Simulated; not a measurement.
# GaN, alloy series

Start from GaN in the wurtzite structure (space group P6_3mc, No. 186; a = 3.218 Å, c = 5.243 Å).

The other end (x = 1) is AlN in the wurtzite structure (space group P6_3mc, No. 186): 10.65 Å³/atom, gap 4.03 eV.

Al replaces a fraction x of Ga; each row is one arrangement (x, atoms in the cell, starting space group or random), fully relaxed.

Method: DFT with PBE, PAW potentials and a 420 eV plane-wave cutoff, no spin-orbit coupling.

Candidates:
(a) x(Al) = 0.5, 12 atoms, P1
(b) x(Al) = 0.833, 12 atoms, Cm
(c) x(Al) = 0.333, 12 atoms, Cm

For the base:

```
Property   Result
--------  -------
Band gap  1.71 eV
```

**Question.** Order them by band gap, highest first.

**Answer.** (b) x(Al) = 0.833, 12 atoms, Cm (3.55 eV), (a) x(Al) = 0.5, 12 atoms, P1 (2.81 eV), (c) x(Al) = 0.333, 12 atoms, Cm (2.44 eV)

Each cell is one ordered arrangement of few atoms, which overstates ordering effects compared with a random alloy. Whether these cells are dynamically stable was not tested.
